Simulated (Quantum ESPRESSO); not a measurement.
**Convergence series on a (001) slab of MnO (cut from a parent of space group no. 225; 8 atoms in the cell)**

```
MnO
1.0
    3.15211     0.00000     0.00000
    0.00000     3.15211     0.00000
    0.00000     0.00000    20.66000
Mn O
4 4
Direct
  0.00000   0.00000   0.44627
  0.50000   0.50000   0.33882
  0.00000   0.00000   0.66118
  0.50000   0.50000   0.55373
  0.50000   0.50000   0.44627
  0.00000   0.00000   0.33882
  0.50000   0.50000   0.66118
  0.00000   0.00000   0.55373
```
Moments meant for the start (each program seeds them in its own way; μB, in the order of the atoms Mn Mn Mn Mn O O O O): 4.0 4.0 4.0 4.0 0.0 0.0 0.0 0.0.

Level of theory: PBE, GBRV 1.5 ultrasoft (PBE) pseudopotentials (plane waves; Quantum ESPRESSO 7.5).

The starting cell has typed, rounded lattice constants, without a prior relaxation at this level. The slab is cut from that crystal, and its faces are unrelaxed. Its lattice was rescaled in the plane by a random factor within 2.5 % of one. The run is ferromagnetic, whereas bulk MnO is antiferromagnetic in its ground state. The site moments (3.1 μB on the inner Mn, 3.9 μB on the outer Mn) are also well below those of high-spin Mn²⁺ (d⁵), so the energies and forces belong to a state of reduced moment, not to the ground state. Other states were not searched systematically.

Held fixed: ecutwfc = 50 Ry; ecutrho = 400 Ry; occupations = smearing; smearing = methfessel-paxton; degauss = 0.019992 Ry; nspin = 2; mixing_mode = local-TF; potentials = {Mn: mn_pbe_v1.5.uspp.F.UPF, O: o_pbe_v1.2.uspp.F.UPF}; K_POINTS = automatic 7 7 1 0 0 0; mixing_beta = 0.4.

ΔF is the free energy per atom less that of the last row (7.3e-14 Ry).

The series runs over conv_thr = 0.0073 Ry; 0.00073 Ry; 7.3e-05 Ry; 7.3e-06 Ry; 7.3e-07 Ry; 7.3e-08 Ry; 7.3e-10 Ry; 1e-11 Ry; 7.3e-12 Ry; 7.3e-14 Ry.

Problem. From which setting on does the largest force stay within 0.02 eV/Å of the last one?

Solution. From conv_thr = 7.3e-05 Ry on; the one before it is off by 0.059 eV/Å. The value it settles on is 0.591 eV/Å at this level of theory and with the other settings as held.

Problem. From which setting on does the energy stay within 0.5 meV/atom of the last one?

Solution. From conv_thr = 0.00073 Ry on; the one before it is off by 1.6 meV/atom.

```json
[
 {"conv_thr": "0.0073 Ry", "ΔF (meV/atom)": "1.57", "largest force (eV/Å)": "0.515", "size of the net moment (μB/atom)": "2.00", "iterations": "9"},
 {"conv_thr": "0.00073 Ry", "ΔF (meV/atom)": "0.19", "largest force (eV/Å)": "0.532", "size of the net moment (μB/atom)": "2.00", "iterations": "12"},
 {"conv_thr": "7.3e-05 Ry", "ΔF (meV/atom)": "0.03", "largest force (eV/Å)": "0.577", "size of the net moment (μB/atom)": "2.00", "iterations": "15"},
 {"conv_thr": "7.3e-06 Ry", "ΔF (meV/atom)": "0.01", "largest force (eV/Å)": "0.597", "size of the net moment (μB/atom)": "2.00", "iterations": "16"},
 {"conv_thr": "7.3e-07 Ry", "ΔF (meV/atom)": "0.00", "largest force (eV/Å)": "0.593", "size of the net moment (μB/atom)": "2.00", "iterations": "24"},
 {"conv_thr": "7.3e-08 Ry", "ΔF (meV/atom)": "0.00", "largest force (eV/Å)": "0.591", "size of the net moment (μB/atom)": "2.00", "iterations": "20"},
 {"conv_thr": "7.3e-10 Ry", "ΔF (meV/atom)": "0.00", "largest force (eV/Å)": "0.591", "size of the net moment (μB/atom)": "2.00", "iterations": "29"},
 {"conv_thr": "1e-11 Ry", "ΔF (meV/atom)": "0.00", "largest force (eV/Å)": "0.591", "size of the net moment (μB/atom)": "2.00", "iterations": "33"},
 {"conv_thr": "7.3e-12 Ry", "ΔF (meV/atom)": "0.00", "largest force (eV/Å)": "0.591", "size of the net moment (μB/atom)": "2.00", "iterations": "34"},
 {"conv_thr": "7.3e-14 Ry", "ΔF (meV/atom)": "0.00", "largest force (eV/Å)": "0.591", "size of the net moment (μB/atom)": "2.00", "iterations": "43"}
]
```
